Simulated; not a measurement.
# Response to strain in SnSe2

Base system: SnSe₂ in the CdI2 type structure (space group P-3m1, No. 164; a = 3.8402 Å, c = 6.0066 Å; layered, stacked along the Cartesian z axis). Axes: x lies along a and z along c of the hexagonal cell.

Strains are applied to the cell and any free atomic positions relax.

Computed with PBE-D3(BJ) (PAW; 420 eV plane waves; scalar-relativistic without spin-orbit coupling).

Notes on the quantities. energy relative to the base: free energy F; pressure: mean of the normal stresses, compression positive.

| variant | volume per atom | smallest direct gap | energy relative to the base | gap character | pressure |
|---|---|---|---|---|---|
| base | 25.57 Å³ | 0.82 eV | 0 meV/atom | – | 0.00 GPa |
| uniaxial strain ε_xx = −3.00 % | 24.80 Å³ | 1.08 eV | +7.9 meV/atom | indirect, Γ–M₂ (29 % along) → k = (0.400, 0, -1/3) in the run's primitive reciprocal basis | 1.63 GPa |
| uniaxial strain ε_xx = −2.50 % | 24.93 Å³ | 1.04 eV | +5.4 meV/atom | indirect, k = (0.100, 0.100, 0) in the run's primitive reciprocal basis → k = (0.400, 0, -1/3) in the run's primitive reciprocal basis | 1.33 GPa |
| uniaxial strain ε_xx = −1.00 % | 25.31 Å³ | 0.91 eV | +0.8 meV/atom | indirect, Γ–C (21 % along) → k = (0.400, 0, -1/3) in the run's primitive reciprocal basis | 0.51 GPa |
| uniaxial strain ε_xx = −0.50 % | 25.44 Å³ | 0.86 eV | +0.2 meV/atom | indirect, Γ–C (21 % along) → k = (0.400, 0, -1/3) in the run's primitive reciprocal basis | 0.25 GPa |
| uniaxial strain ε_xx = +0.50 % | 25.70 Å³ | 0.78 eV | +0.2 meV/atom | indirect, Γ–C (21 % along) → k = (0, 0.400, 1/3) in the run's primitive reciprocal basis | -0.25 GPa |
| uniaxial strain ε_xx = +1.00 % | 25.83 Å³ | 0.73 eV | +0.8 meV/atom | indirect, Γ–C (21 % along) → k = (0, 0.400, 1/3) in the run's primitive reciprocal basis | -0.48 GPa |
| uniaxial strain ε_xx = +1.50 % | 25.95 Å³ | (withheld) | (withheld) | indirect, Γ–C (21 % along) → k = (0, 0.400, 1/3) in the run's primitive reciprocal basis | (withheld) |
| uniaxial strain ε_xx = +2.00 % | 26.08 Å³ | 0.65 eV | +3.1 meV/atom | indirect, Γ–C (21 % along) → k = (0, 0.400, 1/3) in the run's primitive reciprocal basis | -0.94 GPa |
| uniaxial strain ε_xx = +3.00 % | 26.34 Å³ | 0.57 eV | +6.8 meV/atom | indirect, Γ–C (21 % along) → k = (0, 0.400, 1/3) in the run's primitive reciprocal basis | -1.36 GPa |

**Question.** Fill in the withheld entries from the trend.

**Answer.** 
- uniaxial strain ε_xx = +1.50 %, smallest direct gap: 0.69 eV
- uniaxial strain ε_xx = +1.50 %, energy relative to the base: +1.8 meV/atom
- uniaxial strain ε_xx = +1.50 %, pressure: -0.72 GPa

Whether these cells are dynamically stable was not tested. k-point labels follow each cell's own Brillouin zone.
